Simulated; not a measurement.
Consider a periodic stack without vacuum, tetragonal ZrO2 (0 0 1) on alpha cristobalite (0 0 1), 1 Sr on Zr sites and one O taken out at each interface, 2 anions of the cut taken off so that formal charges cancel (film strained to the substrate, faces as cut): substrate slab Si8O14, film Sr2Zr8O20, surface cells [[0, 1], [-1, 0]] and [[-1, 1], [-1, -1]], film strained by -0.7 and -0.7 %, faces Si/Si and O/O as cut (like faces can put a slab off its formula). Its start:

```
CELL_PARAMETERS angstrom
      5.08305     0.00000    -0.00496
      0.00000     5.08305     0.19409
     -0.88087     1.13024    29.23442
ATOMIC_POSITIONS crystal
  Si 0.20690 0.32347 0.13712
  Si 0.76591 0.90025 0.01092
  Si 0.69726 0.36501 0.07459
  Si 0.29342 0.79393 0.19890
  O  0.27527 0.50517 0.17916
  O  0.40849 0.38419 0.09581
  O  0.72904 0.58985 0.03210
  O  0.91372 0.39319 0.11591
  O  0.22103 0.01679 0.15762
  O  0.72503 0.08081 0.05351
  Si 0.24499 0.21792 0.38438
  Si 0.80516 0.84526 0.26079
  Si 0.73604 0.31898 0.32279
  Si 0.30495 0.68577 0.44741
  O  0.32970 0.41250 0.42424
  O  0.44615 0.24909 0.34273
  O  0.74047 0.62258 0.30199
  O  0.94673 0.28129 0.36621
  O  0.09590 0.80082 0.24160
  O  0.25655 0.91501 0.40753
  O  0.59035 0.84082 0.21886
  O  0.80265 0.12812 0.28317
  Sr 0.78818 0.60170 0.54064
  Zr 0.19786 0.09061 0.57274
  Zr 0.70385 0.11123 0.64380
  Zr 0.16300 0.60622 0.65993
  O  0.99076 0.17438 0.51691
  O  0.43686 0.81538 0.62278
  O  0.01585 0.34194 0.61282
  O  0.35156 0.71719 0.49939
  O  0.93520 0.83780 0.60696
  O  0.53380 0.29041 0.58224
  Zr 0.72309 0.56092 0.75208
  Zr 0.18832 0.07349 0.73890
  Zr 0.75115 0.02574 0.83206
  Zr 0.19177 0.50978 0.84555
  O  0.38039 0.71660 0.72274
  O  0.90576 0.33811 0.70354
  O  0.54827 0.64963 0.82180
  O  0.01645 0.29436 0.79418
  O  0.90154 0.84098 0.69686
  O  0.38421 0.24552 0.67933
  O  0.00154 0.79297 0.78895
  O  0.53767 0.18693 0.77064
  Sr 0.75644 0.49830 0.94103
  Zr 0.22515 0.04058 0.92440
  O  0.91465 0.25400 0.88237
  O  0.29103 0.43083 0.93006
  O  0.99173 0.78039 0.88200
  O  0.40991 0.12359 0.86279
  O  0.04805 0.93033 0.98770
  O  0.56616 0.94927 0.96646
```

The start was prepared with a machine-learned potential, and the result is one local minimum, with the in-plane cell held and forces under 0.04 eV/Å; the film can end far from its bulk form.

Level of theory: PBE (plane waves to 420 eV, PAW). No spin–orbit coupling; the runs are not spin-polarised; PBE gaps are too small against experiment. Its k-point mesh 5×5×1, Fermi–Dirac width 0.05 eV.

Problem. Predict the relaxed interface.

Solution. 
- interface area = 25.9 Å²
- period = 28.09 Å
- gaps between the outermost planes at the two interfaces = 0.94 and 0.84 Å
- O–Si contacts across the interfaces within 1.22 times the sum of covalent radii = 4, mean 1.63 Å
- Si–Sr contacts across the interfaces within 1.22 times the sum of covalent radii = 4, mean 3.36 Å
- O–Sr contacts across the interfaces within 1.22 times the sum of covalent radii = 1, mean 2.73 Å
- Si–Zr contacts across the interfaces within 1.22 times the sum of covalent radii = 1, mean 3.35 Å
